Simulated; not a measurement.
Subject: the strain energy of Ti2O3, cell A over cell B. The value is E(A) − E(B), in meV per atom.

A: Ti2O3 (corundum, R-3c), 30 atoms in the cell, strained: lattice held at the given values; metallic (partly filled levels) with PBE; spin state with PBE: run without spin, k-point mesh 7×7×2 on the run's own vectors.
```yaml
crystal:
  lattice:
    - [5.17005, 0.00000, 0.00000]
    - [-2.58503, 4.47740, 0.00000]
    - [0.00000, 0.00000, 13.44213]
  atoms:
    - { symbol: Ti, position: [0.66667, 0.33333, 0.17986] }
    - { symbol: Ti, position: [0.66667, 0.33333, 0.48680] }
    - { symbol: Ti, position: [0.33333, 0.66667, 0.32014] }
    - { symbol: Ti, position: [0.00000, 0.00000, 0.34653] }
    - { symbol: O, position: [0.64625, 0.66667, 0.41667] }
    - { symbol: O, position: [0.68708, 0.00000, 0.25000] }
    - { symbol: O, position: [0.33333, 0.97958, 0.41667] }
    - { symbol: O, position: [0.00000, 0.68708, 0.25000] }
    - { symbol: O, position: [0.02042, 0.35375, 0.41667] }
    - { symbol: O, position: [0.31292, 0.31292, 0.25000] }
    - { symbol: Ti, position: [0.33333, 0.66667, 0.51320] }
    - { symbol: Ti, position: [0.33333, 0.66667, 0.82014] }
    - { symbol: Ti, position: [0.00000, 0.00000, 0.65347] }
    - { symbol: Ti, position: [0.66667, 0.33333, 0.67986] }
    - { symbol: O, position: [0.31292, 0.00000, 0.75000] }
    - { symbol: O, position: [0.35375, 0.33333, 0.58333] }
    - { symbol: O, position: [0.00000, 0.31292, 0.75000] }
    - { symbol: O, position: [0.66667, 0.02042, 0.58333] }
    - { symbol: O, position: [0.68708, 0.68708, 0.75000] }
    - { symbol: O, position: [0.97958, 0.64625, 0.58333] }
    - { symbol: Ti, position: [0.00000, 0.00000, 0.84653] }
    - { symbol: Ti, position: [0.00000, 0.00000, 0.15347] }
    - { symbol: Ti, position: [0.66667, 0.33333, 0.98680] }
    - { symbol: Ti, position: [0.33333, 0.66667, 0.01320] }
    - { symbol: O, position: [0.97958, 0.33333, 0.08333] }
    - { symbol: O, position: [0.02042, 0.66667, 0.91667] }
    - { symbol: O, position: [0.66667, 0.64625, 0.08333] }
    - { symbol: O, position: [0.33333, 0.35375, 0.91667] }
    - { symbol: O, position: [0.35375, 0.02042, 0.08333] }
    - { symbol: O, position: [0.64625, 0.97958, 0.91667] }
```

B: Ti2O3 (corundum, R-3c), 30 atoms in the cell, strained: lattice held at the given values; metallic (partly filled levels) with PBE; spin state with PBE: run without spin, k-point mesh 7×7×2 on the run's own vectors.
```yaml
crystal:
  lattice:
    - [5.14381, 0.00000, 0.00000]
    - [-2.57190, 4.45467, 0.00000]
    - [0.00000, 0.00000, 13.57965]
  atoms:
    - { symbol: Ti, position: [0.66667, 0.33333, 0.17949] }
    - { symbol: Ti, position: [0.66667, 0.33333, 0.48717] }
    - { symbol: Ti, position: [0.33333, 0.66667, 0.32051] }
    - { symbol: Ti, position: [0.00000, 0.00000, 0.34616] }
    - { symbol: O, position: [0.64624, 0.66667, 0.41667] }
    - { symbol: O, position: [0.68709, 0.00000, 0.25000] }
    - { symbol: O, position: [0.33333, 0.97958, 0.41667] }
    - { symbol: O, position: [0.00000, 0.68709, 0.25000] }
    - { symbol: O, position: [0.02042, 0.35376, 0.41667] }
    - { symbol: O, position: [0.31291, 0.31291, 0.25000] }
    - { symbol: Ti, position: [0.33333, 0.66667, 0.51283] }
    - { symbol: Ti, position: [0.33333, 0.66667, 0.82051] }
    - { symbol: Ti, position: [0.00000, 0.00000, 0.65384] }
    - { symbol: Ti, position: [0.66667, 0.33333, 0.67949] }
    - { symbol: O, position: [0.31291, 0.00000, 0.75000] }
    - { symbol: O, position: [0.35376, 0.33333, 0.58333] }
    - { symbol: O, position: [0.00000, 0.31291, 0.75000] }
    - { symbol: O, position: [0.66667, 0.02042, 0.58333] }
    - { symbol: O, position: [0.68709, 0.68709, 0.75000] }
    - { symbol: O, position: [0.97958, 0.64624, 0.58333] }
    - { symbol: Ti, position: [0.00000, 0.00000, 0.84616] }
    - { symbol: Ti, position: [0.00000, 0.00000, 0.15384] }
    - { symbol: Ti, position: [0.66667, 0.33333, 0.98717] }
    - { symbol: Ti, position: [0.33333, 0.66667, 0.01283] }
    - { symbol: O, position: [0.97958, 0.33333, 0.08333] }
    - { symbol: O, position: [0.02042, 0.66667, 0.91667] }
    - { symbol: O, position: [0.66667, 0.64624, 0.08333] }
    - { symbol: O, position: [0.33333, 0.35376, 0.91667] }
    - { symbol: O, position: [0.35376, 0.02042, 0.08333] }
    - { symbol: O, position: [0.64624, 0.97958, 0.91667] }
```

Computed with an electronic-structure code (plane waves, PAW), the program's default PAW set, cutoff 420 eV, 500 eV for r2SCAN. The structures are at rest with PBE, within the held lattices; other levels are single points on them. HSE06 runs on coarser k-point meshes, mended by the PBE difference between the two meshes. Neutral cells; Fermi-Dirac smearing of at most 0.05 eV in the solids, energies taken to zero width. The lattices are those relaxed with PBE or held as stated, so at other levels the solids can be strained, which adds to the spread. Larger cells are relaxed from a start prepared with the learned potential CHGNet till forces fall under 0.03 eV/Å, which some starts already meet. A dispersion term (D3(BJ), or D4 for r2SCAN) was computed beside these levels and is taken off wherever the name lacks it. The PAW files were made for PBE and serve at the other functionals too. Space groups of crystals are read within 0.01 Å. No zero-point or thermal terms. The structures are the rest points that the relaxations reached, not proven lowest. The state moves with the level: A is free of partly filled levels with HSE06 but metallic or partly filled with PBE; B is free of partly filled levels with HSE06 but metallic or partly filled with PBE. The state moves with the level: A is free of partly filled levels with HSE06+D3(BJ) but metallic or partly filled with PBE; B is free of partly filled levels with HSE06+D3(BJ) but metallic or partly filled with PBE.

Levels: PBE, LDA, RPBE, r2SCAN, HSE06, HSE06+D3(BJ).

Q: Which lies lower at each level?

A: too close to call: PBE (4), RPBE (4), r2SCAN (3), HSE06 (-2), HSE06+D3(BJ) (-2); Ti2O3 (corundum, R-3c) (B): LDA (6) (values in meV/atom; within 4 meV/atom of zero counts as too close to call). The levels shown span 8 meV/atom, from HSE06 (-2) to LDA (6).

The program is an electronic-structure code.
